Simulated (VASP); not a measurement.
# Mg3Sb2: stress against strain

Mg3Sb2 (a-la2o3, P-3m1, 25.833 Å³/atom and stress up to 0.05 GPa in the relaxed cell, c along z) under a strain ε along c (axis z), the other axes held. PBEsol in VASP (plane waves, PAW), 480 eV, 8×8×4 Γ-centred mesh, Gaussian smearing 0.05 eV; ions are relaxed, or left where forces stay under 0.02 eV/Å, within the symmetry of each cell. Stress is positive for a compressed cell.

Here s stands for strain and y for stress zz.

| strain (%) | stress zz (GPa) |
|---|---|
| -1.50 | 1.29 |
| -1.00 | 0.86 |
| -0.50 | 0.44 |
| 0.00 | 0.02 |
| 0.50 | -0.37 |
| 1.00 | -0.77 |
| 1.50 | -1.15 |
| 3.00 | ? |

The 7 complete rows are fitted with a straight line, y against s. Means: s 0, y 0.046. About the means, the sum of products is -5.6950 and the sum of squares of s is 7.0000; the slope is their ratio. Least squares gives y = 0.046 - 0.8136·s. Residuals (row less fit): 0.024, 0.000, -0.013, -0.026, -0.009, -0.002, 0.024; standard error 0.020 (degrees of freedom: 5). The slope gives the elastic constant C33 = 81.4 ± 0.8 GPa (± standard error of the fit, which holds the terms cut off).

**Question.** What does the fit predict for y at s = 3.00, and how far is the calculated value from it?

**Answer.** y = 0.046 - 0.8136 × 3.0 = -2.395 GPa. The calculation gives -2.25 GPa, 0.145 GPa above the prediction (4.1 % of the range of y in the table once this row is filled in). The row lies outside the fitted rows, so this is an extrapolation. From the scatter of the fitted rows alone, a prediction at this place has a standard error of 0.032 GPa, so the miss is 4.5 times that.

A polynomial of degree 2 through the 12 other runs of the series gives -2.27 there, so most of the miss is curvature that the fit leaves out. Spin-orbit coupling is left out, which can shift these values for the heavy elements here. Rows are the converged runs of the series near zero and its far end, less any whose ions stayed unrelaxed beside relaxed ones; series whose fitted rows scatter by over a few per cent of the range, as at a crossing or softening among them, aren't shown in this form. Most that stay on the fit to the last digits aren't either.
